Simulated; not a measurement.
Base system: Re$_{3}$Pd (space group P6_3/mmc, No. 194; a cell from a computed database, its experimental status unchecked).

```
Re3Pd
1.0
    5.49917     0.00000     0.00000
   -2.74959     4.76242     0.00000
    0.00000     0.00000     4.39267
Re Pd
6 2
Direct
  0.83946   0.16054   0.75000
  0.16054   0.83946   0.25000
  0.67892   0.83946   0.25000
  0.32108   0.16054   0.75000
  0.83946   0.67892   0.75000
  0.16054   0.32108   0.25000
  0.66667   0.33333   0.25000
  0.33333   0.66667   0.75000
```

Level of theory: PBEsol, no SOC.

One change was made to it. Results:

```
quantity             base     after
---------------  --------  --------
c/a ratio           0.799     0.591
volume per atom  14.38 Å³  21.16 Å³
```

What was done to the base?
A) Pd → Pt
B) Re → P
C) Pd → Te

B, Re → P. For comparison, the volume per atom in the other runs: Pd → Pt gives 14.52 Å³; Pd → Te gives 15.90 Å³.

Stability against distortions was not tested. As relaxed here, PdP3 and Re3Te are hypothetical phases, not in the database extracts checked. For Re3Pt in this form, whether it has been made was not checked. The final runs are not spin-polarised. PdP3 changed shape or symmetry markedly on relaxing and may have left the parent's structure type.
